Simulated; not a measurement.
Band-edge transport in semiconductors and insulators: InP (F-43m) under several functionals (unnamed code with spin-orbit coupling). The PBE cell:

InP is modelled in the cubic space group F-43m (No. 216), the zinc blende structure, Pearson symbol cF8. Cell: a = b = c = 5.9594 Å, α = β = γ = 90.00°. In on 4a is surrounded by 4 P at 2.580 Å (tetrahedral). P on 4d sees 4 In at 2.580 Å (tetrahedral). (Neighbours: up to the widest gap in distance over summed covalent radii, below 1.35, at either atom; cation-cation and far metal-metal contacts left out.)
(The calculation used a cell of 2 atoms; values per cell refer to that cell.)

```
Functional  cell relaxed with  volume (Å³/atom)    band gap  electron conductivity mass  hole conductivity mass  Seebeck coefficient, n-type 1e19 cm⁻³
----------  -----------------  ----------------  ----------  --------------------------  ----------------------  -------------------------------------
PBE                       PBE             26.46     0.42 eV                    0.047 mₑ                 0.60 mₑ                               -40 μV/K
PBEsol                 PBEsol             25.40     0.54 eV                    0.056 mₑ                 0.56 mₑ                               -44 μV/K
r2SCAN                 r2SCAN             25.77     1.00 eV                    0.084 mₑ                 0.57 mₑ                               -56 μV/K
HSE06                  PBEsol             25.40  (withheld)                  (withheld)              (withheld)                             (withheld)
```

Problem. Given the cheaper levels, estimate the HSE06 row.

Solution. 
- HSE06, band gap: 1.41 eV
- HSE06, electron conductivity mass: 0.095 mₑ
- HSE06, hole conductivity mass: 0.54 mₑ
- HSE06, Seebeck coefficient, n-type 1e19 cm⁻³: -61 μV/K

For the band gap, PBE gives 0.42 eV and HSE06 1.41 eV: PBE lies 70 % below.

The PBE and HSE06 rows stand on cells whose volumes differ by 4.2 %, so the difference holds the effect of the cell as well as that of the functional.

Masses are for dilute carriers at 300 K, harmonic means over directions unless an axis is named. Seebeck coefficients are for the stated density at 300 K, with one relaxation time for all states and whether or not that doping can be reached.
